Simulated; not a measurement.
Take AlN in the rock salt structure (space group Fm-3m, No. 225; a = 4.045 Å; a cell from a computed database, its experimental status unchecked) as the base. Axes: x, y, z lie along the cube axes.

The change: tensor shear ε_yz = +0.74 % (engineering shear γ = 0.0148); the atoms relax in the strained cell.

Levels (PAW): PBEsol (420 eV, without spin-orbit coupling); r2SCAN (500 eV, no SOC).

The geometry is relaxed with PBEsol.

| Item | Value |
|---|---|
| PBEsol width of the top valence band | 4.04 eV |
| PBEsol smallest direct gap | 5.52 eV |
| PBEsol band gap | 4.36 eV |

Problem. What does r2SCAN give at this geometry for the width of the top valence band, smallest direct gap and band gap?

Solution. The width of the top valence band stays 4.04 eV; the smallest direct gap increases by 0.815 eV (5.52 eV → 6.33 eV); the band gap rises by 0.90 eV, from 4.36 eV to 5.26 eV.

Single points use the geometry relaxed with PBEsol. No phonon test of stability was made. This is not the structure that AlN has at room temperature and ambient pressure.
